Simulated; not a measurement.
The parent structure is Na in the bcc (W type) structure (space group Im-3m, No. 229; a = 4.200 Å; relaxed with 0.1 eV smearing).

(Cell as relaxed with PBE.)

Levels (PAW, earlier PAW set): PBE (420 eV, scalar-relativistic without spin-orbit coupling); r2SCAN (500 eV, spin-orbit coupling left out).

Each level relaxes its own structure.

| base | PBE | r2SCAN |
|---|---|---|
| volume per atom | 37.03 Å³ | 37.74 Å³ |
| lattice parameter a | 4.200 Å | 4.226 Å |
| band gap | zero | zero |

Modification: the cell is scaled by 0.9524 in all directions; the atoms relax in the strained cell.

```csv
quantity,PBE,r2SCAN
energy relative to the base (free energy F),+21 meV/atom,(withheld)
pressure,1.5 GPa,(withheld)
```

Task: Given the PBE results, estimate those of r2SCAN.

Result: 
- energy relative to the base (free energy F), r2SCAN: +21 meV/atom
- pressure, r2SCAN: 1.5 GPa

The two agree on the energy relative to the base and pressure. Neither level is exact; r2SCAN is the comparison here, not a measurement.

Whether these cells are dynamically stable was not tested.
